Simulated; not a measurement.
The parent structure is BN in the h-BN type structure (space group P6_3/mmc, No. 194; a = 2.500 Å, c = 6.411 Å; layered, stacked along the Cartesian z axis).

Method: PBEsol-D3(BJ), without spin-orbit coupling.

For the base:

- Band gap: 4.08 eV

Perturbation: the cell is scaled by 1.0088 in all directions; the atoms relax in the strained cell.

Problem. What does the calculation give for the band gap after the change?

Solution. The band gap falls by 0.026 eV to 4.06 eV.

Whether these cells are dynamically stable was not tested.
